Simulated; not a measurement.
**CsSnI3, response to strain**

Consider CsSnI3 in the cubic perovskite structure (space group Pm-3m, No. 221; a = 6.031 Å). Axes: x, y, z lie along the cube axes.

Strains are applied to the cell and any free atomic positions relax; under biaxial strain the out-of-plane vector relaxes too.

Computed with LDA, without spin-orbit coupling.

Notes on the quantities. pressure: mean of the normal stresses, compression positive; energy relative to the base: free energy F.

```tsv
change	pressure	energy relative to the base	volume per atom
base	0.0 GPa	0 meV/atom	43.86 Å³
biaxial strain −2.40 %, plane normal [001], relaxed out of plane	1.1 GPa	+9.8 meV/atom	42.01 Å³
biaxial strain −1.80 %, plane normal [001], relaxed out of plane	0.8 GPa	+5.4 meV/atom	42.47 Å³
biaxial strain −1.20 %, plane normal [001], relaxed out of plane	?	?	?
biaxial strain −0.60 %, plane normal [001], relaxed out of plane	0.2 GPa	+0.6 meV/atom	43.40 Å³
```

**Question.** What belongs in the blanks?

**Answer.** 
- biaxial strain −1.20 %, plane normal [001], relaxed out of plane, pressure: 0.5 GPa
- biaxial strain −1.20 %, plane normal [001], relaxed out of plane, energy relative to the base: +2.4 meV/atom
- biaxial strain −1.20 %, plane normal [001], relaxed out of plane, volume per atom: 42.93 Å³

No phonon test of stability was made. All final runs are without spin polarisation. Many cubic perovskites are stable only at high temperature; tilts and polar distortions were not tested.
